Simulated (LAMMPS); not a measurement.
Segregation of Cu to boundaries in Ni (fcc) at 0 K.

Level of theory: classical force field (static), pair style eam/alloy, file CuNi.eam.alloy; code LAMMPS.

| boundary | strongest binding | binding sites | boundary energy |
|---|---|---|---|
| Σ11 symmetric tilt [1-10] (332) | -0.08 eV | 27 % | 0.965 J/m² |
| Σ17 symmetric tilt [001] (410) | -0.25 eV | 33 % | 1.21 J/m² |
| Σ17 symmetric tilt [1-10] (223) | -0.08 eV | 27 % | 0.894 J/m² |
| Σ21 symmetric tilt [111] (4-51) | -0.12 eV | 37 % | 1.08 J/m² |
| Σ27 symmetric tilt [1-10] (552) | -0.16 eV | 33 % | 1.15 J/m² |
| Σ3 symmetric tilt [1-10] (112) | -0.11 eV | 11 % | 0.855 J/m² |
| Σ37 symmetric tilt [001] (610) | -0.25 eV | 17 % | 1.16 J/m² |
| Σ39 symmetric tilt [111] (5-72) | -0.20 eV | 43 % | 1.18 J/m² |
| Σ5 symmetric tilt [11-2] (5-12) | -0.10 eV | 27 % | 0.939 J/m² |
| Σ51 symmetric tilt [1-10] (772) | -0.09 eV | 40 % | 1.15 J/m² |
| Σ65 symmetric tilt [001] (810) | -0.26 eV | 23 % | 1.07 J/m² |
| Σ7 symmetric tilt [11-2] (4-21) | -0.12 eV | 7 % | 0.798 J/m² |
| Σ89 symmetric tilt [001] (850) | -0.16 eV | 35 % | 1.12 J/m² |
